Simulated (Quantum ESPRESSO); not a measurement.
The plane-wave cutoff tested with two sets of potentials on CsPbCl3 (P4mm, 5 atoms in the cell)

```
CELL_PARAMETERS angstrom
      5.63805     0.00000     0.00000
      0.00000     5.63805     0.00000
      0.00000     0.00000     5.63805
ATOMIC_POSITIONS crystal
  Cs 0.00000 0.00000 0.00887
  Pb 0.50000 0.50000 0.50000
  Cl 0.50000 0.00000 0.50000
  Cl 0.00000 0.50000 0.50000
  Cl 0.50000 0.50000 0.00000
```

Base method: PBE, GBRV 1.5 ultrasoft (PBE) pseudopotentials (plane waves; Quantum ESPRESSO).

Base settings: ecutwfc = 40 Ry; ecutrho = 200 Ry; occupations = smearing; smearing = fermi-dirac; degauss = 0.0036749 Ry; potentials = {Cs: cs_pbe_v1.uspp.F.UPF, Pb: pb_pbe_v1.uspp.F.UPF, Cl: cl_pbe_v1.4.uspp.F.UPF}; K_POINTS = automatic 2 2 2 0 0 0; conv_thr = 1e-10 Ry; mixing_beta = 0.7.

The count of work is k-points × plane waves × bands × iterations; it is no time. Core times come from one kind of shared machine, to one figure; runs under 30 s give none.

**The plane-wave cutoff**

Moved along: ecutrho.

The mesh stays at the base's, so the ladder's end is converged at best in this setting alone.

Only quantities that move along the ladder and can be compared are tabulated; the gap is left out on so coarse a mesh.

| ecutwfc | free energy less the last step's (meV/atom) | pressure (GPa) | largest difference of a force vector from the last step's (eV/Å) | count of work / last |
|---|---|---|---|---|
| 14 Ry | 2467.26 | -43.38 | 0.044 | 0.052 |
| 16 Ry | 1058.59 | -19.29 | 0.011 | 0.070 |
| 18 Ry | 426.36 | -7.17 | 0.005 | 0.074 |
| 22 Ry | 84.50 | 0.31 | 0.003 | 0.11 |
| 40 Ry | 3.43 | 2.43 | 0.000 | 0.27 |
| 96 Ry | 0.00 | 2.43 | 0.000 | 1.0 |

Coarsest ecutwfc that holds the free energy within 5 meV/atom: not settled: the last two steps still differ by 3.4 meV/atom, over half the tolerance, so the ladder does not show it.

Coarsest ecutwfc that holds the forces within 0.005 eV/Å of the last step, with all finer ones: 22 Ry, at 0.11 of the last step's count of work; the step before is off by just over 0.005 eV/Å.

Coarsest ecutwfc that holds the pressure within 1 GPa of the last step, with all finer ones: 40 Ry, at 0.27 of the last step's count of work; the step before is off by 2.1 GPa.

At the lowest cutoff the pressure lies 45.8 GPa under the last step's, the usual sign of Pulay stress in an incomplete plane-wave basis.

**The cutoff for other potential files**

Level: DFT, PBE, plane waves, SSSP 1.1.2 efficiency (PBE) pseudopotentials.

In this ladder: pseudopotentials = {Cs: Cs_pbe_v1.uspp.F.UPF, Pb: Pb.pbe-dn-kjpaw_psl.0.2.2.UPF, Cl: cl_pbe_v1.4.uspp.F.UPF}. Moved along: ecutrho.

The mesh stays at the base's, so the ladder's end is converged at best in this setting alone.

Only quantities that move along the ladder and can be compared are tabulated; the gap is left out on so coarse a mesh.

```tsv
ecutwfc	free energy less the last step's (meV/atom)	pressure (GPa)	count of work / last	core time / last (rough)
25 Ry	84.43	1.61	0.17	0.2
38 Ry	6.29	2.38	0.47	0.5
55 Ry	1.15	2.48	0.65	0.9
66 Ry	0.00	2.51	1.0	1
```

Coarsest ecutwfc that holds the free energy within 5 meV/atom of the last step, with all finer ones: 55 Ry; the step before is off by 6.3 meV/atom.

Coarsest ecutwfc that holds the pressure within 0.2 GPa of the last step, with all finer ones: 38 Ry; the step before is off by 0.90 GPa.

On the base run: the starting cell has typed, rounded lattice constants, without a prior relaxation at this level. Its lattice was rescaled by up to half a per cent. One atom was moved a little off its site on purpose.
